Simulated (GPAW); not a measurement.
**Worked example: self-consistent single point of CsI (P4mm, 2 atoms in the cell) in GPAW**

Computed with PBEsol, GPAW PAW datasets PBEsol (made by gpaw-setup) (plane waves; GPAW).

The input file:

```python
from ase import Atoms
from ase.units import GPa
from gpaw import GPAW

atoms = Atoms(['Cs', 'I'],
              cell=[[4.556290, 0.000000, 0.000000],
                    [0.000000, 4.556290, 0.000000],
                    [0.000000, 0.000000, 4.556290]],
              positions=[[0.000000, 0.000000, 0.050001],
                         [2.278145, 2.278145, 2.278145]],
              pbc=True)

calc = GPAW(mode={'name': 'pw', 'ecut': 550},
            xc='PBEsol',
            kpts=(3, 3, 3),
            occupations={'name': 'fermi-dirac', 'width': 0.01},
            nbands=-4,
            convergence={'bands': -2},
            symmetry={'symmorphic': False, 'tolerance': 0.0005},
            maxiter=150)

atoms.calc = calc

energy = atoms.get_potential_energy()
print('Energy (eV):', round(energy, 6))
forces = atoms.get_forces()
print('Forces (eV/Ang):')
print(forces.round(5))
stress = atoms.get_stress()
print('Stress (GPa, Voigt):', (stress / GPa).round(4))
```

Log, with long lists cut:

```
Input parameters:
  convergence: {bands: -2}
  kpts: [3 3 3]
  maxiter: 150
  mode: {ecut: 550,
         name: pw}
  nbands: -4
  occupations: {name: fermi-dirac,
                width: 0.01}
  symmetry: {symmorphic: False,
             tolerance: 0.0005}
  xc: PBEsol

species:
  Cs:
    name: Caesium
    Z: 55.0
    valence: 9
    core: 46
    charge: 0.0
    file: Cs.PBEsol.gz

    # Using partial waves for Cs as LCAO basis

  I:
    name: Iodine
    Z: 53.0
    valence: 7
    core: 46
    charge: 0.0
    file: I.PBEsol.gz

    # Using partial waves for I as LCAO basis

Reference energy: -405175.069736  # eV

Spin-paired calculation

Convergence criteria:
 Maximum [total energy] change in last 3 cyles: 0.0005 eV / valence electron
 Maximum integral of absolute [dens]ity change: 0.0001 electrons / valence electron
 Maximum integral of absolute [eigenst]ate change: 4e-08 eV^2 / valence electron
 Maximum number of scf [iter]ations: 150

Symmetries present (total): 8
Symmetries with fractional translations: 0
27 k-points: 3 x 3 x 3 Monkhorst-Pack grid
6 k-points in the irreducible part of the Brillouin zone
       k-points in crystal coordinates                weights
   0:     0.00000000    0.00000000    0.00000000          1/27
   1:     0.00000000    0.00000000    0.33333333          2/27
   2:     0.33333333    0.00000000    0.00000000          4/27
   3:     0.33333333    0.00000000    0.33333333          8/27
   4:     0.33333333    0.33333333    0.00000000          4/27
   5:     0.33333333    0.33333333    0.33333333          8/27

Wave functions: Plane wave expansion
  Cutoff energy: 550.000 eV
  Number of coefficients (min, max): 2758, 2779
  Pulay-stress correction: 0.000000 eV/Ang^3 (de/decut=0.000000)

Occupation numbers: Fermi-Dirac:
  width: 0.0100  # eV

Eigensolver

Densities:
  Coarse grid: 25*25*25 grid
  Fine grid: 50*50*50 grid
  Total Charge: 0.000000

Density mixing:
  Method: separate
  Backend: pulay
  Linear mixing parameter: 0.05
  old densities: 5
  Damping of long wavelength oscillations: 50

Hamiltonian:
  XC and Coulomb potentials evaluated on a 50*50*50 grid
  External potential:
    NoExternalPotential

XC parameters: PBEsol with 2 nearest neighbor stencil

Number of atoms: 2
Number of atomic orbitals: 9
Number of bands in calculation: 12
Number of valence electrons: 16
Bands to converge: 10

Density initialized from atomic densities
  9 bands from LCAO basis set
  3 bands from random numbers

Atomic positions and initial magnetic moments

Positions:
   0 Cs     0.000000    0.000000    0.050001    ( 0.0000,  0.0000,  0.0000)
   1 I      2.278145    2.278145    2.278145    ( 0.0000,  0.0000,  0.0000)

Unit cell:
           periodic     x           y           z      points  spacing
  1. axis:    yes    4.556290    0.000000    0.000000    25     0.1823
  2. axis:    yes    0.000000    4.556290    0.000000    25     0.1823
  3. axis:    yes    0.000000    0.000000    4.556290    25     0.1823

  Lengths:   4.556290   4.556290   4.556290
  Angles:   90.000000  90.000000  90.000000

Effective grid spacing dv^(1/3) = 0.1823

     iter     time        total  log10-change:
                         energy   eigst   dens
iter:   1 --:--:--    -5.946754   +0.70
iter:   2 --:--:--    -5.908702   -0.58  -1.27
iter:   3 --:--:--    -5.721986   -0.49  -1.30
iter:   4 --:--:--    -5.715412   -1.70  -1.60
iter:   5 --:--:--    -5.717069c  -2.26  -1.67
iter:   6 --:--:--    -5.709485c  -2.30  -2.01
iter:   7 --:--:--    -5.709086c  -0.92  -2.40
iter:   8 --:--:--    -5.709180c  -1.94  -2.50
iter:   9 --:--:--    -5.709160c  -0.91  -3.07
iter:  10 --:--:--    -5.709174c  -1.77  -2.90
iter:  11 --:--:--    -5.709174c  -2.62  -3.71
iter:  12 --:--:--    -5.709175c  -3.35  -3.96
iter:  13 --:--:--    -5.709175c  -4.06  -3.88
iter:  14 --:--:--    -5.709174c  -4.95  -3.78
iter:  15 --:--:--    -5.709174c  -5.65  -4.14c
iter:  16 --:--:--    -5.709174c  -6.14  -4.17c
iter:  17 --:--:--    -5.709174c  -6.39  -4.10c
iter:  18 --:--:--    -5.709174c  -6.68  -4.52c
iter:  19 --:--:--    -5.709174c  -7.20  -4.88c
iter:  20 --:--:--    -5.709174c  -7.49c -5.12c

Converged after 20 iterations.

Dipole moment: (0.000000, 0.000000, -2.720796) |e|*Ang

Energy contributions relative to reference atoms: (reference = -405175.069736)

Kinetic:         +6.517595
Potential:       -6.108541
External:        +0.000000
XC:              -6.072090
Entropy (-ST):   -0.000000
Local:           -0.046138
SIC:             +0.000000
--------------------------
Free energy:     -5.709174
Extrapolated:    -5.709174

Showing only first 2 kpts
 Kpt  Band  Eigenvalues  Occupancy
  0     6      2.45311    2.00000
  0     7      2.45311    2.00000
  0     8      6.27344    0.00000
  0     9      6.61046    0.00000

  1     6      2.33311    2.00000
  1     7      2.33311    2.00000
  1     8      7.24976    0.00000
  1     9      8.04244    0.00000

Fermi level: 4.08127

Gap: 3.820 eV
Transition (v -> c):
  (s=0, k=0, n=7, [0.00, 0.00, 0.00]) -> (s=0, k=0, n=8, [0.00, 0.00, 0.00])
No difference between direct/indirect transitions
Energy (eV): -5.709174

Forces in eV/Ang:
  0 Cs   -0.00000    0.00000   -0.03236
  1 I     0.00000    0.00000    0.03235

Stress tensor:
     0.001418     0.000000     0.000000
     0.000000     0.001418     0.000000
     0.000000     0.000000     0.001438
Stress (GPa, Voigt): [0.2272 0.2272 0.2303 0.     0.     0.    ]
```

The run converged in 20 iterations. GPAW prints stress with tension positive.

The starting cell has typed, rounded lattice constants, without a prior relaxation at this level. Its lattice was rescaled by up to half a per cent. One atom was moved a little off its site on purpose. Spin-orbit coupling is off. Another mesh or the band path of this cell gives a smaller gap, so this value is not converged in the mesh.
